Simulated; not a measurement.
Where the default PAW files enter, the runs use the earlier of the program's two default sets.

Inside the gap of an insulator the Bloch states are evanescent, with a wavenumber k + iκ along the transport direction.

Here is the system:

```yaml
crystal:
  lattice:
    - [6.35542, 0.00000, 0.00000]
    - [3.17771, 6.09166, -0.11609]
    - [3.17771, -0.51901, 1.75971]
  atoms:
    - { symbol: Sn, position: [0.00000, 0.00000, 0.00000] }
    - { symbol: S, position: [0.41221, 0.25446, 0.25446] }
    - { symbol: S, position: [0.58779, 0.74554, 0.74554] }
```

Space group of this cell: P-3m1, CdI2 type. The cell was relaxed by PBE-D3(BJ).

Transport runs along the normal of the first two printed cell vectors, the (111) plane of the conventional cell.

The gap is the functional's own, uncorrected, and κ follows it; spin-orbit coupling is left out. Mid-gap means the computed energy nearest the middle.

Task: Predict the band gap and the smallest decay constant κ at mid-gap from r2SCAN.

Result: Gap 1.54 eV on a 18×18×18 mesh; κ = 0.182 1/Å, at the zone centre.
